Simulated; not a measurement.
A computed series for CsSnBr3: alloy series

The parent structure is CsSnBr3 in the cubic perovskite structure (space group Pm-3m, No. 221).

Space group Pm-3m (No. 221); a = 5.765 Å, b = 5.765 Å, c = 5.765 Å, α = 90.00°, β = 90.00°, γ = 90.00°

```tsv
atom	site	symmetry	x	y	z
Cs	1a	m-3m	0.0000	0.0000	0.0000
Sn	1b	m-3m	0.5000	0.5000	0.5000
Br	3c	4/mm.m	0.0000	0.5000	0.5000
```

The other end (x = 1) is LiSnBr₃ in the cubic perovskite structure (space group Pm-3m, No. 221; a hypothetical phase, not in the database extracts checked): 37.22 Å³/atom, gap 0.10 eV; this end may not be an ambient phase.

Li replaces a fraction x of Cs; each row is one arrangement (x, atoms in the cell, starting space group or random), fully relaxed.

Computed with PBEsol/PAW, no spin-orbit coupling.

Notes on the quantities. deviation of the volume from the linear: Vegard-type) interpolation; gap character: in this cell's own zone, which can be folded.

| change | band gap | deviation of the volume from the linear | gap character |
|---|---|---|---|
| base | 0.22 eV | – | – |
| x(Li) = 0.5, 10 atoms, P4/mmm (arrangement A) | 0.21 eV | -0.2 % | direct at M |
| x(Li) = 0.5, 10 atoms, P4/mmm (arrangement B) | 0.16 eV | -0.2 % | direct at Z |
| x(Li) = 0.5, 10 atoms, Fm-3m | 0.15 eV | -0.1 % | direct at Γ |

These are small ordered cells, not random alloys; other orderings at the same x differ. Stability against distortions was not tested. Many cubic perovskites are stable only at high temperature; tilts and polar distortions were not tested. A zero or small gap of CsLiSn2Br6, CsSnBr3 and LiSnBr3 can be the functional's error rather than a property of the material. k-point labels follow each cell's own Brillouin zone.
